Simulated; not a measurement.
Consider PtGe (space group Pnma, No. 62; a = 5.772 Å, b = 3.713 Å, c = 6.129 Å).

Structures relaxed with DFT with r2SCAN, PAW potentials and a 500 eV plane-wave cutoff, without spin-orbit coupling.

Base:

Simulated powder pattern, Mo Kα, λ = 0.71073 Å (kinematic, ideal powder, no thermal factors, no anomalous dispersion; the 8 strongest lines at most, above 2 %, up to 2θ = 40°):

```json
[
 {"2θ (°)": "12.85", "I/Imax (%)": "63", "hkl": "(011)"},
 {"2θ (°)": "14.15", "I/Imax (%)": "25", "hkl": "(200)"},
 {"2θ (°)": "18.70", "I/Imax (%)": "57", "hkl": "(112)"},
 {"2θ (°)": "19.16", "I/Imax (%)": "100", "hkl": "(211)"},
 {"2θ (°)": "19.48", "I/Imax (%)": "32", "hkl": "(202)"},
 {"2θ (°)": "21.27", "I/Imax (%)": "25", "hkl": "(103)"},
 {"2θ (°)": "22.07", "I/Imax (%)": "28", "hkl": "(020)"},
 {"2θ (°)": "37.06", "I/Imax (%)": "25", "hkl": "(231)"}
]
```

Modification: cell and atoms relaxed at a pressure of 3 GPa.

After the change:

Simulated powder pattern, Mo Kα, λ = 0.71073 Å (kinematic, ideal powder, no thermal factors, no anomalous dispersion; the 8 strongest lines at most, above 2 %, up to 2θ = 40°):

| 2θ (°) | I/Imax (%) | hkl |
|---|---|---|
| 12.93 | 64 | (011) |
| 14.22 | 25 | (200) |
| 18.82 | 59 | (112) |
| 19.27 | 100 | (211) |
| 19.59 | 31 | (202) |
| 21.40 | 25 | (103) |
| 22.20 | 28 | (020) |
| 37.29 | 25 | (231) |

The indices refer to the base's conventional cell; one index is shown for lines that coincide.

Load acts through the strain it causes; cell and atoms are relaxed under it. Whether these cells are dynamically stable was not tested. All final runs are without spin polarisation.
